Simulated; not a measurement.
DFT, LDA, plane waves, the program's default PAW files: Mo2N, atoms displaced (from the phase in space group 141, mp-27953) (N2Mo4), 6 atoms, spin-polarised from a ferromagnetic start (2 μB on Mo), ending non-magnetic. Basis and mesh were picked for this test and aren't claimed converged.

```
Property                                                                   Value
---------------------------------------  ---------------------------------------
cell                                     4.99, 4.99, 4.99 Å; 129.5, 129.5, 74.3°
distance to the nearest atom                                      2.08 to 2.12 Å
task                                                                single point
k mesh                                                                     6×6×6
hamiltonian.xc                                                               lda
kind of files                                                                paw
scf.occupations.method                                               fermi_dirac
scf.occupations.width                                                    0.05 eV
output.forces                                                               true
magnetization.spin_polarized                                                true
binding of workers (--pin)                                                   off
k-point pools (--kpoint-pools)                                                 1
memory maximum (--max-ram)                                                  8GiB
accuracy                                                        medium (default)
basis.precision                                                   auto (default)
basis.xc_grid                                                        1 (default)
scf.eigensolver.kind                                              auto (default)
scf.convergence.dr2_threshold                                    1e-07 (default)
scf.lower_state_search                                           light (default)
k-points after symmetry (for each spin)                                      112
bands at the start                                                            45
electrons                                                                     66
plane waves at Γ                                                            1389
cutoff (eV)                                                                  420
FFT grid                                                                36×36×36
symmetry operations                                                            1
```

Settings of this run: scf.mixing.algorithm = anderson, scf.mixing.preconditioner = auto, scf.mixing.ndim = 1, scf.algorithm = auto; 4 threads.

```tsv
iteration	dr2 (eV)	Hψ
1	1.11e1	38752
2	4.08e0	17539
3	1.75e0	14666
4	8.59e-1	13477
5	4.60e-1	10364
6	2.59e-1	10213
7	1.50e-1	10120
8	8.83e-2	10110
9	5.28e-2	10192
10	3.20e-2	10409
11	1.97e-2	10312
12	1.22e-2	10320
13	7.69e-3	10248
14	4.88e-3	10118
…	…	…
21	2.49e-4	10104
22	1.66e-4	10088
23	1.11e-4	10091
24	7.44e-5	10096
25	5.00e-5	10088
26	3.36e-5	10088
27	2.26e-5	10080
28	1.53e-5	10080
…	…	…
34	1.46e-6	10080
35	9.93e-7	10080
36	6.65e-7	10080
37	4.51e-7	10080
38	3.06e-7	10080
39	2.08e-7	10080
40	1.41e-7	10080
41	9.62e-8	20352
```

It converged after 41 SCF iterations (all cycles of the run, searches included).

**Question.** The cycle is slow. Which setting should be changed?

**Answer.** One answer among several that fit: scf.mixing.ndim = not set (16 SCF iterations (all cycles of the run, searches included)) or scf.mixing.ndim = 16 (17 SCF iterations (all cycles of the run, searches included)) or scf.mixing.ndim = 4 (18 SCF iterations (all cycles of the run, searches included)), all else kept. With more settings changed, the fewest of all runs of this system: scf.mixing.algorithm = auto (default), scf.mixing.ndim = not set (11). The first change moves the result by: energy under 0.001 meV/atom, forces (largest component) 0.021 meV/Å, magnetization under 0.001 μB/atom, absolute magnetization under 0.001 μB/atom. Counts are of single runs.

Keys are those of the program.
